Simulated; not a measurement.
Take a 12-atom supercell of TiGe₂ (space group Fddd, No. 70; a = 5.073 Å, b = 8.662 Å, c = 8.826 Å) at its relaxed geometry as the base.

(Cell as relaxed with PBE.)

Levels (PAW, earlier PAW set): PBE (420 eV, no spin-orbit coupling); r2SCAN (500 eV, spin-orbit coupling left out).

Each level relaxes its own structure.

The change: a neutral Ca on a Ti site, atoms relaxed at fixed cell, starting from a slightly rattled geometry.

| quantity | PBE | r2SCAN |
|---|---|---|
| pressure | 9.1 GPa | ___ |
| largest displacement of a host atom from its site in the perfect cell | 0.12 Å | ___ |

Problem. Predict the r2SCAN column.

Solution. 
- pressure, r2SCAN: 10.1 GPa
- largest displacement of a host atom from its site in the perfect cell, r2SCAN: 0.13 Å

PBE's pressure lies 1.05 GPa below r2SCAN's. Neither level is exact; r2SCAN is the comparison here, not a measurement.

In so small a cell the defect repeats every few ångströms: this is an ordered compound, not a dilute defect. All final runs are without spin polarisation.
